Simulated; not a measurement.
Total g(r) from a molecular-dynamics run [in the run: one k-point, which a denser mesh shifts by 0.6 GPa in pressure and 0.10 eV/Å in forces]. All values below come from PBE (plane waves, PAW).

```
r (Å) | g(r)
     1.02 |  0.00
     1.14 |  0.00
     1.26 |  0.00
     1.38 |  0.00
     1.50 |  0.00
     1.62 |  0.00
     1.74 |  0.00
     1.86 |  0.00
     1.98 |  0.00
     2.10 |  0.00
     2.22 |  0.00
     2.34 |  0.00
     2.46 |  0.00
     2.58 | #### 1.02
     2.70 | ############################## 8.41
     2.82 | ###### 1.65
     2.94 |  0.03
     3.06 | ########## 2.76
     3.18 | ########### 3.20
     3.30 |  0.06
     3.42 |  0.00
     3.54 |  0.00
     3.66 |  0.00
     3.78 |  0.00
     3.90 |  0.00
     4.02 |  0.00
     4.14 |  0.00
     4.26 | # 0.26
     4.38 | ############# 3.73
     4.50 | ######## 2.17
     4.62 |  0.06
```

Problem. Which system gave this curve?
A. GaP (zinc blende), crystal, 1560 K (so hot that an open crystal may lose its volatile element)
B. Mo (bcc), crystal, 279 K, 10.0 GPa
C. AlN (zinc blende; a metastable form), crystal, 1420 K
D. GaN (zinc blende; a metastable form), crystal, 323 K, 10.1 GPa

Solution. B, Mo (bcc), crystal, 279 K, 10.0 GPa
